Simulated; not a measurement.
Start of a relaxation of CsSnBr3/CsGeI3 cubic perovskite (001) superlattice Cs8Sn5Br14Ge3I10 on CsSnBr3, with like interfaces (CsSnBr3 and CsGeI3 held in this type, which need not be the stable form; untilted and non-polar, as the cell's symmetry holds it, where a distortion can lie lower):

```
CELL_PARAMETERS angstrom
      5.89000     0.00000     0.00000
      0.00000     5.89000     0.00000
      0.00000     0.00000    47.71500
ATOMIC_POSITIONS crystal
  Cs 0.00000 0.00000 0.06172
  Br 0.50000 0.50000 0.06172
  Sn 0.50000 0.50000 0.12344
  Br 0.50000 0.00000 0.12344
  Br 0.00000 0.50000 0.12344
  Cs 0.00000 0.00000 0.18516
  Br 0.50000 0.50000 0.18516
  Sn 0.50000 0.50000 0.24688
  Br 0.50000 0.00000 0.24688
  Br 0.00000 0.50000 0.24688
  Cs 0.00000 0.00000 0.30860
  Br 0.50000 0.50000 0.30860
  Sn 0.50000 0.50000 0.37032
  Br 0.50000 0.00000 0.37032
  Br 0.00000 0.50000 0.37032
  Cs 0.00000 0.00000 0.43204
  Br 0.50000 0.50000 0.43204
  Sn 0.50000 0.50000 0.49377
  Br 0.50000 0.00000 0.49377
  Br 0.00000 0.50000 0.49377
  Cs 0.00000 0.00000 0.55638
  I  0.50000 0.50000 0.55638
  Ge 0.50000 0.50000 0.61988
  I  0.50000 0.00000 0.61988
  I  0.00000 0.50000 0.61988
  Cs 0.00000 0.00000 0.68338
  I  0.50000 0.50000 0.68338
  Ge 0.50000 0.50000 0.74688
  I  0.50000 0.00000 0.74688
  I  0.00000 0.50000 0.74688
  Cs 0.00000 0.00000 0.81038
  I  0.50000 0.50000 0.81038
  Ge 0.50000 0.50000 0.87389
  I  0.50000 0.00000 0.87389
  I  0.00000 0.50000 0.87389
  Cs 0.00000 0.00000 0.93739
  I  0.50000 0.50000 0.93739
  Sn 0.50000 0.50000 0.00000
  Br 0.50000 0.00000 0.00000
  Br 0.00000 0.50000 0.00000
```

Computed with PBE (plane waves to 420 eV, PAW). Spin–orbit coupling is left out. Its k-point mesh 5×5×1, Fermi–Dirac width 0.01 eV.

Held fixed: cell quantities a, b, angles; free forces relaxed under 0.02 eV/Å.

What does it relax into, and how much energy is released?

The energy falls by 0.088 eV, and the end has space group P4/mmm, which the start had and the run cannot lower.

```
CELL_PARAMETERS angstrom
      5.89000     0.00000     0.00000
      0.00000     5.89000     0.00000
      0.00000     0.00000    47.99643
ATOMIC_POSITIONS crystal
  Cs 0.00000 0.00000 0.06237
  Br 0.50000 0.50000 0.06272
  Sn 0.50000 0.50000 0.12417
  Br 0.50000 0.00000 0.12433
  Br 0.00000 0.50000 0.12433
  Cs 0.00000 0.00000 0.18545
  Br 0.50000 0.50000 0.18549
  Sn 0.50000 0.50000 0.24688
  Br 0.50000 0.00000 0.24688
  Br 0.00000 0.50000 0.24688
  Cs 0.00000 0.00000 0.30832
  Br 0.50000 0.50000 0.30828
  Sn 0.50000 0.50000 0.36959
  Br 0.50000 0.00000 0.36944
  Br 0.00000 0.50000 0.36944
  Cs 0.00000 0.00000 0.43140
  Br 0.50000 0.50000 0.43105
  Sn 0.50000 0.50000 0.49196
  Br 0.50000 0.00000 0.49102
  Br 0.00000 0.50000 0.49102
  Cs 0.00000 0.00000 0.55524
  I  0.50000 0.50000 0.55797
  Ge 0.50000 0.50000 0.62114
  I  0.50000 0.00000 0.62036
  I  0.00000 0.50000 0.62036
  Cs 0.00000 0.00000 0.68369
  I  0.50000 0.50000 0.68391
  Ge 0.50000 0.50000 0.74688
  I  0.50000 0.00000 0.74688
  I  0.00000 0.50000 0.74688
  Cs 0.00000 0.00000 0.81008
  I  0.50000 0.50000 0.80986
  Ge 0.50000 0.50000 0.87262
  I  0.50000 0.00000 0.87341
  I  0.00000 0.50000 0.87341
  Cs 0.00000 0.00000 0.93853
  I  0.50000 0.50000 0.93580
  Sn 0.50000 0.50000 0.00181
  Br 0.50000 0.00000 0.00275
  Br 0.00000 0.50000 0.00275
```
